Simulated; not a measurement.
Defect calculation: Sc on the Si site in silicon

Calculation: PBE, PAW (plane waves to 420 eV). Cell: 64 sites, 2×2×2; final energies on a 2×2×2 shifted mesh. Site at the start: the Si site. Energies of charged states are corrected for periodic images (point charge plus alignment at distant sites). Dielectric constants: PBE linear response of the host. Host gap at this level: 0.61 eV. Finite-size and sampling errors can reach tenths of an eV here. Levels are measured in PBE's own, too narrow, gap. Spin–orbit coupling is left out. Each state is the lowest found from its start.

Formation energies E_f are given with the Fermi level at the valence-band maximum. Chemical conditions: impurity bounded by its compound with the host (Δμ(Si) = 0.00 eV, Δμ(Sc) = -1.23 eV, bounded by Sc5Si3 (P6_3/mcm); only phases computed here count, gases as isolated molecules at 0 K; silicon-richer silicides such as ScSi aren't among them, and would lower Δμ(Sc) and raise all the formation energies alike, leaving the transition level as it is). Reference phases: Sc: hcp Sc, Si: silicon.

```
charge         moment (μB)  point group  largest move off a lattice site (Å)  image correction with alignment (eV)  E_f, impurity bounded by its compound with the host (eV)
------  ------------------  -----------  -----------------------------------  ------------------------------------  --------------------------------------------------------
+1†     not spin-polarised            –                                 0.74                                  0.17                                                         –
0                      1.0          C2v                                 0.43                                  0.00                                                      3.42
−1      not spin-polarised           Td                                 0.22                                  0.04                                                      3.61
```

† Not settled in this cell, so no level is given: charge +1: no spin-polarised start tried, level within 0.1 eV of a band edge or past it.

Point groups are those of the whole cell at tolerances of 0.03 and 0.1 Å ("near" where only the looser one holds); none is given for unsettled states.

Transition levels above the valence-band maximum: ε(0/−1) = 0.19 eV. With a charge missing or unsettled, these needn't be thermodynamic levels.

All states together cost very roughly 40 core-minutes.
